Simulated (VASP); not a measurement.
# PbSe: energy against strain

PbSe (rock salt, Fm-3m, 29.429 Å³/atom and stress up to 0.09 GPa in the relaxed cell, cube axes along x, y and z) under a strain ε along a cube axis (axis z), the other axes held. r2SCAN in VASP (plane waves, PAW), 480 eV, 10×10×10 Γ-centred mesh, Gaussian smearing 0.05 eV; ions are relaxed, or left where forces stay under 0.02 eV/Å, within the symmetry of each cell.

Here s stands for strain and y for E less E0.

```
strain (%)  E less E0 (meV/atom)
----------  --------------------
-1.50                       3.21
-1.00                       1.48
-0.50                       0.42
0.00                        0.00
0.50                        0.17
1.00                        0.89
1.50                        2.14
3.00                           ?
```

**Question.** Fit y against s with a parabola, and predict the withheld value at s = 3.00.

**Answer.** Least squares gives y = -0.002 - 0.3314·s + 1.1895·s². Residuals (row less fit): 0.039, -0.039, -0.041, 0.002, 0.040, 0.034, -0.037; standard error 0.047 (degrees of freedom: 4). Twice the quadratic coefficient over the volume, 2 × 1.1895 meV × 10⁴ × 0.1602 / 29.429 Å³, is the elastic constant C11 = 130 ± 2 GPa (± standard error of the fit, which holds the terms cut off). At the withheld row, y = -0.002 - 0.3314 × 3.0 + 1.1895 × 3.0² = 9.709 meV/atom. The calculation gives 8.65 meV/atom, 1.059 meV/atom below the prediction (12.2 % of the range of y in the table). The row lies outside the fitted rows, so this is an extrapolation. From the scatter of the fitted rows alone, a prediction at this place has a standard error of 0.180 meV/atom, so the miss is 5.9 times that.

A polynomial of degree 3 through the 12 other runs of the series gives 8.60 there, so most of the miss is curvature that the fit leaves out. Spin-orbit coupling is left out, which can shift these values for the heavy elements here. Rows are the converged runs of the series near zero and its far end, less any whose ions stayed unrelaxed beside relaxed ones; series whose fitted rows scatter by over a few per cent of the range, as at a crossing or softening among them, aren't shown in this form. Most that stay on the fit to the last digits aren't either.
